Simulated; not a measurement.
Band offsets of Ge less Si at a (001) junction, both in the diamond structure on the in-plane lattice of Ge strained by -2 %, plain interfaces, from a 6/6 superlattice relaxed at PBE. Every level ran on that geometry; hybrids on coarser meshes.

Values marked by level come from PBE (plane waves to 420 eV, PAW); HSE06 (plane waves to 420 eV, PAW); HSE06 with spin-orbit coupling (plane waves to 420 eV, PAW). Geometries and values that name no level are of the first. Values not marked SOC have no spin–orbit coupling; PBE gaps are too small against experiment. Its k-point mesh 8×8×1, Fermi–Dirac width 0.01 eV. HSE06 ran on meshes of its own (5×5×4, 4×4×1, 4×4×3); its edges and gaps are taken over the mesh and over extra points off it, mostly where PBE has its edges.

```
level      valence offset (eV)  conduction offset (eV)  alignment
---------  -------------------  ----------------------  ---------
HSE06                    +0.53                   +0.38          –
HSE06+SOC                +0.62                   +0.39    type II
```

**Question.** Why is there no PBE row?

**Answer.** PBE closes the gap, or all but closes it, in a layer or in the superlattice, so band counts don't tell its edges and its line-up can't be trusted.
